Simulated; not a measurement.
System: AlCr₂C (P6₃/mmc, No. 194, 8 atoms in the cell; start mp-9956). Method: r²SCAN (plane waves, PAW).

Input:

Input:
```yaml
crystal:
  lattice:
    - [2.8041580333, 0.0, 0.0]
    - [-1.4020790167, 2.4284720931, 0.0]
    - [0.0, 0.0, 12.554158666]
  atoms:
    - { symbol: Al, position: [0.6666666667, 0.3333333333, 0.25] }
    - { symbol: Al, position: [0.3333333333, 0.6666666667, 0.75] }
    - { symbol: Cr, position: [0.3333333333, 0.6666666667, 0.4154036594] }
    - { symbol: Cr, position: [0.6666666667, 0.3333333333, 0.5845963406] }
    - { symbol: Cr, position: [0.6666666667, 0.3333333333, 0.9154036594] }
    - { symbol: Cr, position: [0.3333333333, 0.6666666667, 0.0845963406] }
    - { symbol: C, position: [0.0, 0.0, 0.5] }
    - { symbol: C, position: [0.0, 0.0, 0.0] }
basis:
  ecutwfc: 560
  ecutrho_ratio: 4
  xc_grid: 3
kpoints:
  mp_grid: { grid: [24, 24, 6] }
hamiltonian:
  xc: r2scan
  dispersion: none
  pseudopotentials: { paw: { folder: ./paw }, kind: paw }
scf:
  occupations: { method: fermi_dirac, width: 0.05 }
output:
  forces: true
  stress: true
  eigenvalues: true
relax:
  f_tol: 0.004
  escape_saddle: false
  max_steps: 80
  cell: { stress_tol: 0.02, fix: [volume] }
```

The run printed, among other lines:

```
Relaxation: its limit of steps is 80 (relax.max_steps)
Crystal: 8 atoms, lattice volume = 85.492 Å³
Basis set: ecut = 560 eV, 2605 PW (Γ), exchange–correlation on 72×72×300 points (27 copies of the dense FFT grid, shifted against one another)
Bands: 43, of which v1, the nominal top of the filled ones, is band 35 counted from 1 (34 counted from 0)
Symmetry: 24 space group operations
Space group: P63/mmc (ITA 194), of the structure as read, at distance tolerance 4.4e-5 Å
k-points: 244 of 3456
Initial density: superposition of atomic densities (chi_scale 0.1, normalization cell, long waves kept (reshape's long-wave potential 0.29 eV rms))
Functional: x = r2scan, c = r2scan; τ floored in thin density (d = 2e-4 eV/Å³)
SCF iter   1: F=—  HF=-15127.015683 eV  |F-HF|=—  |Δ(HF+E_count)|=         —  Δρ=2.67e-1  dr2=6.80e1  dr2_τ=2.31e0
SCF iter   2: F=—  HF=-15116.082577 eV  |F-HF|=—  |Δ(HF+E_count)|=    1.09e1  Δρ=9.00e-2  dr2=4.23e0  dr2_τ=9.90e-1
  ...
SCF 1 converged in 10 iterations: F = -15115.480828 eV  dr2 = 5.22e-9
Crystal: 8 atoms, lattice volume = 85.492 Å³
Initial density: handed on by an earlier stage of this run
SCF 2 converged in 6 iterations: F = -15115.484155 eV  dr2 = 3.83e-7
Crystal: 8 atoms, lattice volume = 85.492 Å³
SCF 3 converged in 6 iterations: F = -15115.484911 eV  dr2 = 2.16e-7
Crystal: 8 atoms, lattice volume = 85.492 Å³
SCF iter   6: F=—  HF=-15115.484911 eV  |F-HF|=—  |Δ(HF+E_count)|=  2.73e-11  Δρ=1.69e-7  dr2=1.62e-11  dr2_τ=6.15e-13
SCF iter   7: F=-15115.484911 eV  HF=-15115.484911 eV  |F-HF|=1.82e-12  |Δ(HF+E_count)|=  1.82e-12  Δρ=2.22e-8  dr2=2.30e-13  dr2_τ=1.91e-14
SCF 4 converged in 7 iterations: F = -15115.484911 eV  dr2 = 2.30e-13
SCF converged after 7 iterations
Free energy (F): -15115.484911 eV
Internal energy: -15115.440937 eV  (E = F + TS)
E sigma→0 (E₀):  -15115.462924 eV
Fermi energy:    15.477728 eV
--- Forces (eV/Å), atoms counted from 1 ---
  atom   1  Al     0.00000000    -0.00000000     0.00000000
  atom   2  Al    -0.00000000     0.00000000     0.00000000
  atom   3  Cr     0.00000000     0.00000000    -0.00145715
  atom   4  Cr    -0.00000000    -0.00000000     0.00145715
  atom   5  Cr    -0.00000000    -0.00000000    -0.00145715
  atom   6  Cr     0.00000000     0.00000000     0.00145715
  atom   7  C     -0.00000000     0.00000000     0.00000000
  atom   8  C     -0.00000000    -0.00000000    -0.00000000
--- Stress (GPa, compression-positive) ---
        4.313289       0.000000       0.000000
        0.000000       4.313289       0.000000
        0.000000       0.000000       4.295779
  P = ⅓ Tr σ = 4.3075 GPa (43.075 kbar)
```

The cell is one volume of an energy–volume scan, off the minimum. The run is not spin-polarised: no magnetic order was tried, though r²SCAN may favour moments on Cr, so a magnetic state can lie lower and change the energy and pressure.

The PAW data were made under PBE.

Note: the relaxation could not lower the start's symmetry, so the cell can be a saddle point above a distorted one.

A start named mp-… is a Materials Project structure, which need not be a measured phase.

The program is a first-principles code.
